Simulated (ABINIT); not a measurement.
A self-consistent single point of the (001) slab of BiTeBr (cut from a parent of space group no. 156; 3 atoms in the cell) with ABINIT.

Method of the run: PBE, PAW (JTH v2.0 PBE PAW) (plane waves; ABINIT 10.0.3).

```xyz
3
Lattice="4.3359 0.0000 0.0000 -2.1680 3.7550 0.0000 0.0000 0.0000 19.5946" Properties=species:S:1:pos:R:3 pbc="T T T"
Bi     0.0000     0.0000     9.8601
Te     0.0000     2.5033    11.5946
Br     2.1680     1.2517     8.0000
```

Reference input (self-consistent single point, DFT, PBE, plane waves, PAW (JTH v2.0 PBE PAW)): pseudos = [Bi.GGA_PBE-JTH.xml, Te.GGA_PBE-JTH.xml, Br.GGA_PBE-JTH.xml]; ecut = 20 Ha; pawecutdg = 40 Ha; pawxcdev = 0; ixc = 11; occopt = 7; tsmear = 0.2 eV; ngkpt = 9 9 1; nshiftk = 1; shiftk = 0 0 0; potentials = JTH v2.0 PBE PAW; nband = 19. This run's input differs from it in these lines:

```diff
@@ -25,3 +25,3 @@
 kptopt 1
-ngkpt 9 9 1
+ngkpt 4 4 1
 nshiftk 1
```

Output (repeated stretches shortened):

```
--- !BeginCycle
solver: {iscf: 17, nstep: 60, nline: 4, wfoptalg: 10, }
tolerances: {toldfe: 1.00E-09, }
...

     iter   Etot(hartree)      deltaE(h)  residm     nres2
 ETOT  1  -93.171681663718    -9.317E+01 7.757E-01 3.126E+00
 ETOT  2  -94.161937662463    -9.903E-01 3.030E-02 4.224E+00
 ETOT  3  -94.139348382917     2.259E-02 1.047E-02 1.414E+00
 ETOT  4  -94.129572307709     9.776E-03 1.171E-03 4.154E-02
 ETOT  5  -94.130589950501    -1.018E-03 4.344E-04 1.810E-02
   [... 21 lines left out ...]
 ETOT 27  -94.130516996570    -3.405E-09 8.369E-07 4.273E-10
 ETOT 28  -94.130516998432    -1.862E-09 1.606E-07 1.385E-10
 ETOT 29  -94.130516998735    -3.038E-10 2.253E-07 7.886E-11
 ETOT 30  -94.130516998999    -2.635E-10 7.245E-08 3.872E-11
 At SCF step   30, etot is converged :
  for the second time, diff in etot=  2.635E-10 < toldfe=  1.000E-09

 Cartesian components of stress tensor (hartree/bohr^3)
  sigma(1 1)= -3.11121632E-07  sigma(3 2)=  0.00000000E+00
  sigma(2 2)= -3.11121669E-07  sigma(3 1)=  0.00000000E+00
  sigma(3 3)=  2.34076723E-06  sigma(2 1)= -1.98537341E-14

 ----iterations are completed or convergence reached----

 reduced coordinates (array xred) for    3 atoms
       0.000000000000      0.000000000000      0.503205000000
       0.333333333333      0.666666666667      0.591724000000
       0.666666666667      0.333333333333      0.408276000000
 cartesian forces (eV/Angstrom) at end:
    1      0.00000000000000     0.00000000000000    -0.13489737698178
    2     -0.00000000000000    -0.00000000000000     0.05799021475884
   [... lines left out ...]
 Fermi (or HOMO) energy (hartree) =  -0.14508   Average Vxc (hartree)=  -0.12446
 Fermi (or HOMO) energy (eV) =  -3.94791   Average Vxc (eV)=  -3.38666
   [... lines left out ...]
'-kT*entropy'       : -9.57936346084443E-13
total_energy        : -9.41305160890627E+01
total_energy_eV     : -2.56142160623939E+03
...

-Cartesian components of stress tensor (GPa)         [Pressure= -1.6854E-02 GPa]
- sigma(1 1)= -9.15351291E-03  sigma(3 2)=  0.00000000E+00
- sigma(2 2)= -9.15351398E-03  sigma(3 1)=  0.00000000E+00
- sigma(3 3)=  6.88677381E-02  sigma(2 1)= -5.84116925E-10

 Calculation completed.
```

The run converged in 30 iterations. Against the reference run the free energy rises by 8.2 meV/atom, the largest force goes from 0.240 to 0.135 eV/Å and the gap on the mesh goes from 1.616 to 1.835 eV.

The starting cell comes from a database of computed structures (which also holds hypothetical and non-ambient phases and stackings), without a prior relaxation at this level. The slab is cut from that crystal, and its faces are unrelaxed. Its lattice was rescaled in the plane by a random factor within 2.5 % of one. Spin-orbit coupling is off. Spin polarisation is off, though cut faces can carry moments; a gap of a slab can lie between surface states. The two faces of this cut differ, and no dipole correction was used. Another mesh or the band path of this cell gives a smaller gap, so this value is not converged in the mesh.

Cost on one core of a shared machine: roughly 50 s.
